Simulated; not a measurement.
**YN under a change: uniaxial strain ε_zz = +0.50 %**

The parent structure is YN in the rock salt structure (space group Fm-3m, No. 225; a = 4.820 Å). Axes: x, y, z lie along the cube axes.

Modification: the cell is stretched by 0.50 % along z with no lateral relaxation; the atoms relax in the strained cell.

Method: Kohn–Sham DFT with the LDA functional, run with PAW and 420 eV plane waves, no spin-orbit coupling. k-mesh 12×12×12 (Γ-centred); smearing 0.05 eV (Fermi–Dirac).

The volume per atom rises by 0.07 Å³ (14.00 Å³ → 14.07 Å³) and the shortest interatomic distance stays 2.410 Å. The energy increases by 0.4 meV/atom and the band gap stays zero. The valley order (the lowest conduction-band minima on the path, energy above the VBM, named in the base's zone) changes from X along ⟨100⟩ 0.02 eV to X along [100] 0.02 eV; X along [001] 0.04 eV and the stress (xx, yy, zz, yz, xz, xy; compression positive) amounts to (-0.4, -0.4, -1.8, 0.0, 0.0, 0.0) GPa (rough).

Without a gap, meshes like the base's 12×12×12 leave anisotropic stresses uncertain by several tenths of a GPa, and small strain energies with them. No phonon test of stability was made. The final runs are not spin-polarised. Gaps under 0.05 eV, about the width of the smearing, are given as zero. A zero or small gap of YN can be the functional's error rather than a property of the material.
